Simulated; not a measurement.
Reference: WO3 (Pm-3m), r2SCAN with spin-orbit coupling, rigid bands (plane waves, PAW); axes and stresses refer to this cell.

```
WO3
1.0
    3.79637     0.00000     0.00000
    0.00000     3.79637     0.00000
    0.00000     0.00000     3.79637
W O
1 3
Direct
  0.00000   0.00000   0.00000
  0.00000   0.00000   0.50000
  0.50000   0.00000   0.00000
  0.00000   0.50000   0.00000
```

- band gap = 0.75 eV
- hole conductivity mass = 1.94 mₑ
- Seebeck coefficient, n-type 1e19 cm⁻³ = -228 μV/K

Q: Change: biaxial stress xx = yy = -1 GPa (compression positive). What happens to band gap, hole conductivity mass, Seebeck coefficient, n-type 1e19 cm⁻³?

A: band gap moves little, to 0.74 eV; hole conductivity mass moves little, to 1.95 mₑ; Seebeck coefficient, n-type 1e19 cm⁻³ moves little, to -228 μV/K.

Q: Change: biaxial stress xx = yy = -2 GPa (compression positive). What happens to band gap, hole conductivity mass, Seebeck coefficient, n-type 1e19 cm⁻³?

A: band gap moves little, to 0.73 eV; hole conductivity mass moves little, to 1.96 mₑ; Seebeck coefficient, n-type 1e19 cm⁻³ moves little, to -228 μV/K.

Q: Change: hydrostatic pressure -2 GPa. What happens to band gap, hole conductivity mass, Seebeck coefficient, n-type 1e19 cm⁻³?

A: band gap moves little, to 0.73 eV; hole conductivity mass moves little, to 1.96 mₑ; Seebeck coefficient, n-type 1e19 cm⁻³ moves little, to -228 μV/K.

Q: Change: hydrostatic pressure 10 GPa. What happens to band gap, hole conductivity mass, Seebeck coefficient, n-type 1e19 cm⁻³?

A: band gap increases to 0.81 eV; hole conductivity mass moves little, to 1.89 mₑ; Seebeck coefficient, n-type 1e19 cm⁻³ moves little, to -227 μV/K.

Q: Change: hydrostatic pressure 5 GPa. What happens to band gap, hole conductivity mass, Seebeck coefficient, n-type 1e19 cm⁻³?

A: band gap grows to 0.78 eV; hole conductivity mass moves little, to 1.92 mₑ; Seebeck coefficient, n-type 1e19 cm⁻³ moves little, to -228 μV/K.

Q: Change: uniaxial stress zz = -1 GPa (compression positive). What happens to band gap, hole conductivity mass, Seebeck coefficient, n-type 1e19 cm⁻³?

A: band gap moves little, to 0.74 eV; hole conductivity mass moves little, to 1.95 mₑ; Seebeck coefficient, n-type 1e19 cm⁻³ moves little, to -228 μV/K.

Masses are for dilute carriers at 300 K, harmonic means over directions unless an axis is named. Seebeck coefficients are for the stated density at 300 K, with one relaxation time for all states and whether or not that doping can be reached. Stresses and pressures are the targets of the relaxation.  The structure type is held under load, also where the real crystal would transform.

WO3 (Pm-3m) is not the form stable at room temperature and pressure; it is a metastable, high-pressure, high- or low-temperature or hypothetical form.
